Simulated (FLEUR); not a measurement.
# Several settings converged on a (001) slab of Be (cut from a parent of space group no. 194; 4 atoms in the cell)

```yaml
crystal:
  lattice:
    - [2.27855, 0.00000, 0.00000]
    - [-1.13928, 1.97328, 0.00000]
    - [0.00000, 0.00000, 19.34311]
  atoms:
    - { symbol: Be, position: [0.66667, 0.33333, 0.36189] }
    - { symbol: Be, position: [0.33333, 0.66667, 0.45396] }
    - { symbol: Be, position: [0.66667, 0.33333, 0.54604] }
    - { symbol: Be, position: [0.33333, 0.66667, 0.63811] }
```

Base method: FLEUR with PBE, all-electron FLAPW (FLEUR, film geometry), scalar-relativistic valence.

Base settings: Kmax = 4.2 1/bohr; GmaxXC = 12.6 1/bohr; xcFunctional = pbe; jspins = 1; l_soc = F; mode = hist; fermiSmearingEnergy = 0.00367493 Htr; mesh (inpgen div1-3) = 8 8 1; inpgen gamma flag = true; Gmax = 12.6 1/bohr.

**The basis cutoff**

Moved along: Gmax, GmaxXC.

The mesh stays at the base's, so the ladder's end is converged at best in this setting alone.

Only quantities that move along the ladder and can be compared are tabulated.

```csv
Kmax,free energy less the last step's (meV/atom)
2.97 1/bohr,11.60
3.25 1/bohr,4.21
3.51 1/bohr,1.81
3.87 1/bohr,0.53
4.2 1/bohr,0.21
4.6 1/bohr,0.08
5.14 1/bohr,0.05
5.94 1/bohr,0.00
```

Coarsest Kmax that holds the free energy within 1 meV/atom of the last step, with all finer ones: 3.87 1/bohr; the step before is off by 1.8 meV/atom.

**The setting dTilda**

The mesh stays at the base's, so the ladder's end is converged at best in this setting alone.

Only quantities that move along the ladder and can be compared are tabulated.

| dTilda | free energy less the last step's (meV/atom) |
|---|---|
| 17.78 bohr | 6.66 |
| 18.78 bohr | 0.04 |
| 19.78 bohr | 0.00 |
| 20.78 bohr | 0.00 |

Coarsest dTilda that holds the free energy within 0.5 meV/atom of the last step, with all finer ones: 18.78 bohr; the step before is off by 6.7 meV/atom.

On the base run: the starting cell has typed, rounded lattice constants, without a prior relaxation at this level. The slab is cut from that crystal, and its faces are unrelaxed. Its lattice was rescaled by up to half a per cent. Values depend on the basis (sphere radii, cutoffs, local orbitals), which need not be converged.

Left out of this page: 1 run of the series failed or unconverged.
